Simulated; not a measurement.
CrAs under a change: non-magnetic

Consider CrAs in the NiAs type structure (space group P6_3/mmc, No. 194; a = 3.578 Å, c = 5.515 Å; ferromagnetic; a cell from a computed database, its experimental status unchecked).

Perturbation: spin polarisation is switched off and the cell is relaxed again.

Method: PBEsol/PAW, spin-orbit coupling left out. k-mesh 17×17×8 (Γ-centred); smearing 0.05 eV (Fermi–Dirac), for the changed cell.

| quantity | base | changed | shift |
|---|---|---|---|
| c/a ratio | 1.541 | 1.952 | +0.4102 |
| shortest interatomic distance | 4.693 bohr | 4.553 bohr | -0.1405 bohr |
| energy relative to the base (σ→0) (to 0.01 eV only: unlike meshes or grids) | 0.00 eV/atom | +0.02 eV/atom | +0.02 eV/atom |
| band gap | zero | zero | – |

Final structure:

```yaml
crystal:
  lattice:
    - [3.18741, 0.00000, 0.00000]
    - [-1.59370, 2.76038, 0.00000]
    - [0.00000, 0.00000, 6.22037]
  atoms:
    - { symbol: Cr, position: [0.00000, 0.00000, 0.00000] }
    - { symbol: Cr, position: [0.00000, 0.00000, 0.50000] }
    - { symbol: As, position: [0.33333, 0.66667, 0.25000] }
    - { symbol: As, position: [0.66667, 0.33333, 0.75000] }
```

The magnetic state is the one reached from the starting moments; the real material's order can differ, and small cells can't hold many antiferromagnetic ones. Stability against distortions was not tested. Spin-polarised in the final run: base; the other runs are not. At this level the ferromagnetic cell lies lower in energy than the non-magnetic one, so the changed cell is not the ground state.
